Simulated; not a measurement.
The reference is Nb2O5 (space group C2/m, No. 12; a cell from a computed database, its experimental status unchecked).

```
Nb2O5
1.0
    6.48661    -1.92222     0.00000
    6.48661     1.92222     0.00000
   -0.04523     0.00000     4.02868
Nb O
2 5
Direct
  0.85385   0.85385   0.93223
  0.14615   0.14615   0.06777
  0.85233   0.85233   0.49103
  0.14767   0.14767   0.50897
  0.00000   0.00000   0.00000
  0.68464   0.68464   0.00387
  0.31536   0.31536   0.99613
```

Cartesian axes are those of the cell as printed.

Level of theory: PBE, no SOC, earlier PAW set.

The change: uniaxial strain ε_zz = −1.79 %, all other strain components held at zero; the atoms relax in the strained cell.

Task: Predict the stress tensor and what it implies for the stiffness.

Result: Stress of the strained cell less that of the base (GPa, compression positive):
```
   1.50    0.00    0.04
   0.00    1.08    0.00
   0.04    0.00    3.94
```

Then −Δσ_ii/ε with ε = -0.0179 gives secant stiffness values (nonlinear terms included at this strain): C33 ≈ 220 GPa, C13 ≈ 84 GPa and C23 ≈ 60 GPa.

Whether these cells are dynamically stable was not tested.
